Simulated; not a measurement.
## V2GeC: pressure series

Take V₂GeC (space group P6_3/mmc, No. 194; a = 2.969 Å, c = 12.087 Å; a cell from a computed database, its experimental status unchecked) as the base.

Cell and atoms are relaxed at each pressure.

Level of theory: PBEsol, PAW, 420 eV (no SOC).

```csv
P (GPa),V (Å³/atom)
-1.99,11.653
-0.99,11.592
0.30,11.516
0.70,11.494
1.49,11.449
3.00,11.367
5.00,11.263
7.49,11.141
9.99,11.026
```

**Question.** Fit a third-order Birch–Murnaghan equation of state.

**Answer.** Least squares on P(V) = (3B₀/2)[(V₀/V)^(7/3) − (V₀/V)^(5/3)]·[1 + (3/4)(B₀′ − 4)((V₀/V)^(2/3) − 1)] gives V₀ = 11.53 Å³/atom, B₀ = 198 GPa and B₀′ = 4.9.

Load acts through the strain it causes; cell and atoms are relaxed under it. Whether these cells are dynamically stable was not tested. Competing high-pressure phases were not computed. Starting moments died away, wholly or in part, for the base; another magnetic solution may exist. The final runs are not spin-polarised.
